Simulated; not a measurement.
Start of a relaxation of (Ti,Si)O2 alloy cell TiO16Si7 (anatase start), prepared with a machine-learned potential:

```yaml
crystal:
  lattice:
    - [1.77503, -1.77503, -4.30645]
    - [-7.11668, -0.00185, -0.00571]
    - [0.00185, 7.11668, -0.00571]
  atoms:
    - { symbol: Si, position: [0.00000, 0.50137, 0.99864] }
    - { symbol: Si, position: [0.98214, 0.99355, 0.99672] }
    - { symbol: Si, position: [0.01786, 0.50328, 0.50645] }
    - { symbol: Si, position: [0.00000, 0.00122, 0.49878] }
    - { symbol: Ti, position: [0.50000, 0.37397, 0.12603] }
    - { symbol: Si, position: [0.48679, 0.87274, 0.12303] }
    - { symbol: Si, position: [0.51320, 0.37697, 0.62725] }
    - { symbol: Si, position: [0.50000, 0.87620, 0.62380] }
    - { symbol: O, position: [0.04679, 0.26104, 0.01234] }
    - { symbol: O, position: [0.06458, 0.76646, 0.01694] }
    - { symbol: O, position: [0.09363, 0.27316, 0.52267] }
    - { symbol: O, position: [0.08684, 0.77234, 0.52111] }
    - { symbol: O, position: [0.59063, 0.39799, 0.88683] }
    - { symbol: O, position: [0.57157, 0.89266, 0.89236] }
    - { symbol: O, position: [0.60186, 0.39912, 0.41077] }
    - { symbol: O, position: [0.58199, 0.89689, 0.39596] }
    - { symbol: O, position: [0.41801, 0.10404, 0.60311] }
    - { symbol: O, position: [0.42843, 0.60764, 0.60734] }
    - { symbol: O, position: [0.39814, 0.08923, 0.10088] }
    - { symbol: O, position: [0.40937, 0.61317, 0.10201] }
    - { symbol: O, position: [0.95321, 0.48766, 0.23896] }
    - { symbol: O, position: [0.90637, 0.97733, 0.22684] }
    - { symbol: O, position: [0.93542, 0.48306, 0.73354] }
    - { symbol: O, position: [0.91316, 0.97889, 0.72766] }
```

These are PBE (plane waves to 420 eV, PAW) values and carry that method's errors. Spin–orbit coupling is left out; the runs are not spin-polarised. Its k-point mesh 5×3×3, Fermi–Dirac width 0.01 eV.

Held fixed: nothing of the cell; free forces relaxed under 0.03 eV/Å.

Problem. What does it relax into, and how much energy is released?

Solution. The energy falls by 0.066 eV, and the end has space group C2, which the start had and the run cannot lower.

```yaml
crystal:
  lattice:
    - [1.77931, -1.77931, -4.33607]
    - [-7.12796, -0.00139, -0.00353]
    - [0.00139, 7.12796, -0.00353]
  atoms:
    - { symbol: Si, position: [0.00000, 0.50134, 0.99866] }
    - { symbol: Si, position: [0.98110, 0.99371, 0.99653] }
    - { symbol: Si, position: [0.01890, 0.50347, 0.50629] }
    - { symbol: Si, position: [0.00000, 0.00125, 0.49875] }
    - { symbol: Ti, position: [0.50000, 0.37363, 0.12637] }
    - { symbol: Si, position: [0.48500, 0.87237, 0.12285] }
    - { symbol: Si, position: [0.51500, 0.37715, 0.62763] }
    - { symbol: Si, position: [0.50000, 0.87645, 0.62355] }
    - { symbol: O, position: [0.05340, 0.26321, 0.01457] }
    - { symbol: O, position: [0.06721, 0.76656, 0.01836] }
    - { symbol: O, position: [0.09955, 0.27480, 0.52321] }
    - { symbol: O, position: [0.09101, 0.77295, 0.52127] }
    - { symbol: O, position: [0.59628, 0.39949, 0.88920] }
    - { symbol: O, position: [0.57523, 0.89389, 0.89347] }
    - { symbol: O, position: [0.61021, 0.40067, 0.41212] }
    - { symbol: O, position: [0.58630, 0.89818, 0.39693] }
    - { symbol: O, position: [0.41370, 0.10307, 0.60182] }
    - { symbol: O, position: [0.42477, 0.60653, 0.60611] }
    - { symbol: O, position: [0.38979, 0.08788, 0.09933] }
    - { symbol: O, position: [0.40372, 0.61080, 0.10051] }
    - { symbol: O, position: [0.94660, 0.48543, 0.23679] }
    - { symbol: O, position: [0.90045, 0.97679, 0.22520] }
    - { symbol: O, position: [0.93279, 0.48164, 0.73344] }
    - { symbol: O, position: [0.90899, 0.97873, 0.72705] }
```
